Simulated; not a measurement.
Start of a relaxation of (ZnO)5/(CdO)15 wurtzite (0001) superlattice on CdO (CdO held in this type, which need not be the stable form):

```yaml
crystal:
  lattice:
    - [3.66995, 0.00000, 0.00000]
    - [-1.83498, 3.17827, 0.00000]
    - [0.00000, 0.00000, 55.57727]
  atoms:
    - { symbol: Zn, position: [0.33333, 0.66667, 0.00000] }
    - { symbol: O, position: [0.33333, 0.66667, 0.03275] }
    - { symbol: Zn, position: [0.66667, 0.33333, 0.04356] }
    - { symbol: O, position: [0.66667, 0.33333, 0.07631] }
    - { symbol: Zn, position: [0.33333, 0.66667, 0.08711] }
    - { symbol: O, position: [0.33333, 0.66667, 0.11987] }
    - { symbol: Zn, position: [0.66667, 0.33333, 0.13067] }
    - { symbol: O, position: [0.66667, 0.33333, 0.16342] }
    - { symbol: Zn, position: [0.33333, 0.66667, 0.17422] }
    - { symbol: O, position: [0.33333, 0.66667, 0.20698] }
    - { symbol: Cd, position: [0.66667, 0.33333, 0.21991] }
    - { symbol: O, position: [0.66667, 0.33333, 0.25912] }
    - { symbol: Cd, position: [0.33333, 0.66667, 0.27206] }
    - { symbol: O, position: [0.33333, 0.66667, 0.31127] }
    - { symbol: Cd, position: [0.66667, 0.33333, 0.32421] }
    - { symbol: O, position: [0.66667, 0.33333, 0.36342] }
    - { symbol: Cd, position: [0.33333, 0.66667, 0.37635] }
    - { symbol: O, position: [0.33333, 0.66667, 0.41557] }
    - { symbol: Cd, position: [0.66667, 0.33333, 0.42850] }
    - { symbol: O, position: [0.66667, 0.33333, 0.46772] }
    - { symbol: Cd, position: [0.33333, 0.66667, 0.48065] }
    - { symbol: O, position: [0.33333, 0.66667, 0.51987] }
    - { symbol: Cd, position: [0.66667, 0.33333, 0.53280] }
    - { symbol: O, position: [0.66667, 0.33333, 0.57201] }
    - { symbol: Cd, position: [0.33333, 0.66667, 0.58495] }
    - { symbol: O, position: [0.33333, 0.66667, 0.62416] }
    - { symbol: Cd, position: [0.66667, 0.33333, 0.63709] }
    - { symbol: O, position: [0.66667, 0.33333, 0.67631] }
    - { symbol: Cd, position: [0.33333, 0.66667, 0.68924] }
    - { symbol: O, position: [0.33333, 0.66667, 0.72846] }
    - { symbol: Cd, position: [0.66667, 0.33333, 0.74139] }
    - { symbol: O, position: [0.66667, 0.33333, 0.78061] }
    - { symbol: Cd, position: [0.33333, 0.66667, 0.79354] }
    - { symbol: O, position: [0.33333, 0.66667, 0.83275] }
    - { symbol: Cd, position: [0.66667, 0.33333, 0.84569] }
    - { symbol: O, position: [0.66667, 0.33333, 0.88490] }
    - { symbol: Cd, position: [0.33333, 0.66667, 0.89783] }
    - { symbol: O, position: [0.33333, 0.66667, 0.93705] }
    - { symbol: Cd, position: [0.66667, 0.33333, 0.94998] }
    - { symbol: O, position: [0.66667, 0.33333, 0.98920] }
```

All values below come from PBE (plane waves to 420 eV, PAW). Scalar-relativistic, without spin–orbit coupling. Its k-point mesh 12×12×1, Fermi–Dirac width 0.01 eV.

Held fixed: cell quantities a, b, angles; free forces relaxed under 0.02 eV/Å.

Task: What does it relax into, and how much energy is released?

Result: The energy falls by 1.013 eV, and the end has space group P3m1, which the start had and the run cannot lower.

```yaml
crystal:
  lattice:
    - [3.66995, 0.00000, 0.00000]
    - [-1.83498, 3.17827, 0.00000]
    - [0.00000, 0.00000, 54.53101]
  atoms:
    - { symbol: Zn, position: [0.33333, 0.66667, 0.00184] }
    - { symbol: O, position: [0.33333, 0.66667, 0.03823] }
    - { symbol: Zn, position: [0.66667, 0.33333, 0.04267] }
    - { symbol: O, position: [0.66667, 0.33333, 0.07922] }
    - { symbol: Zn, position: [0.33333, 0.66667, 0.08382] }
    - { symbol: O, position: [0.33333, 0.66667, 0.12036] }
    - { symbol: Zn, position: [0.66667, 0.33333, 0.12488] }
    - { symbol: O, position: [0.66667, 0.33333, 0.16134] }
    - { symbol: Zn, position: [0.33333, 0.66667, 0.16634] }
    - { symbol: O, position: [0.33333, 0.66667, 0.20318] }
    - { symbol: Cd, position: [0.66667, 0.33333, 0.21337] }
    - { symbol: O, position: [0.66667, 0.33333, 0.25497] }
    - { symbol: Cd, position: [0.33333, 0.66667, 0.26646] }
    - { symbol: O, position: [0.33333, 0.66667, 0.30774] }
    - { symbol: Cd, position: [0.66667, 0.33333, 0.31949] }
    - { symbol: O, position: [0.66667, 0.33333, 0.36068] }
    - { symbol: Cd, position: [0.33333, 0.66667, 0.37252] }
    - { symbol: O, position: [0.33333, 0.66667, 0.41369] }
    - { symbol: Cd, position: [0.66667, 0.33333, 0.42553] }
    - { symbol: O, position: [0.66667, 0.33333, 0.46671] }
    - { symbol: Cd, position: [0.33333, 0.66667, 0.47854] }
    - { symbol: O, position: [0.33333, 0.66667, 0.51973] }
    - { symbol: Cd, position: [0.66667, 0.33333, 0.53155] }
    - { symbol: O, position: [0.66667, 0.33333, 0.57274] }
    - { symbol: Cd, position: [0.33333, 0.66667, 0.58454] }
    - { symbol: O, position: [0.33333, 0.66667, 0.62575] }
    - { symbol: Cd, position: [0.66667, 0.33333, 0.63752] }
    - { symbol: O, position: [0.66667, 0.33333, 0.67875] }
    - { symbol: Cd, position: [0.33333, 0.66667, 0.69048] }
    - { symbol: O, position: [0.33333, 0.66667, 0.73174] }
    - { symbol: Cd, position: [0.66667, 0.33333, 0.74340] }
    - { symbol: O, position: [0.66667, 0.33333, 0.78472] }
    - { symbol: Cd, position: [0.33333, 0.66667, 0.79627] }
    - { symbol: O, position: [0.33333, 0.66667, 0.83768] }
    - { symbol: Cd, position: [0.66667, 0.33333, 0.84905] }
    - { symbol: O, position: [0.66667, 0.33333, 0.89061] }
    - { symbol: Cd, position: [0.33333, 0.66667, 0.90166] }
    - { symbol: O, position: [0.33333, 0.66667, 0.94348] }
    - { symbol: Cd, position: [0.66667, 0.33333, 0.95401] }
    - { symbol: O, position: [0.66667, 0.33333, 0.99621] }
```
